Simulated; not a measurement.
Amorphous cells of Al, O (some with H): the gap between the highest filled and lowest empty level at the zone centre, by PBE and by a single point of HSE06 on the same geometry (PBE, scalar-relativistic without spin-orbit coupling (plane waves to 420 eV, PAW); exact exchange cut at the cells' faces). The networks come from melt-quench runs on the CHGNet potential or by ab initio MD at compositions and starting densities chosen by hand, with anions pushed apart in the CHGNet dynamics, and DFT then relaxed them. The cells are small and were quenched far faster than real films, so single cells scatter. Defect or tail levels can set these gaps. The rows are the first to finish with both values and no moments.

```tsv
cell	PBE gap x (eV)	HSE06 gap y (eV)
A (Al52O78, 2.97 g/cm3)	2.85	4.51
B (Al60O96H12, 2.86 g/cm3)	3.15	4.80
C (Al54O81, 3.10 g/cm3)	3.25	4.96
D (Al56O84, 3.06 g/cm3)	3.34	withheld
E (Al48O72, 3.00 g/cm3)	3.34	5.02
F (Al45O72H9, 3.27 g/cm3)	3.74	5.47
```

Fit a straight line through the 5 full rows and predict the withheld value for D (Al56O84, 3.06 g/cm3).

Means: x = 3.266, y = 4.952. Slope = Σ(Δx Δy) / Σ(Δx²) = 0.4519 / 0.4169 = 1.08; the r.m.s. residual is 0.018. Prediction: 4.952 + 1.08 × (3.34 − 3.266) = 5.03. The run gave 5.02, 0.01 below the line.
